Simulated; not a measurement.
**A computed series for FeS2: pressure series**

Start from FeS2 (space group Pa-3, No. 205; a = 5.4035 Å; non-magnetic).

Cell and atoms are relaxed at each pressure.

Computed with PBE (PAW, no SOC), earlier PAW set.

| pressure (GPa) | volume per atom (Å³/atom) |
|---|---|
| -2 | 13.321 |
| -1 | 13.232 |
| 0 | 13.148 |
| 0.9 | 13.073 |
| 2.1 | 12.977 |
| 4.5 | ? |
| 9 | 12.496 |
| 15 | 12.147 |
| 22.5 | 11.774 |

Question: Fit the third-order Birch–Murnaghan form P(V) = (3B₀/2)[(V₀/V)^(7/3) − (V₀/V)^(5/3)]·[1 + (3/4)(B₀′ − 4)((V₀/V)^(2/3) − 1)] (squares taken in P) to the rows shown and predict the withheld row.

Answer: Least squares on the printed values gives V₀ = 13.147 Å³/atom, B₀ = 157 GPa, B₀′ = 4.7; this predicts 12.799 Å³/atom, and the run gives 12.797 Å³/atom, 0.002 lower.

Load acts through the strain it causes; cell and atoms are relaxed under it. Whether these cells are dynamically stable was not tested. No other phases were tried under pressure. Starting moments died away, wholly or in part, for the base; another magnetic solution may exist. All final runs are without spin polarisation.
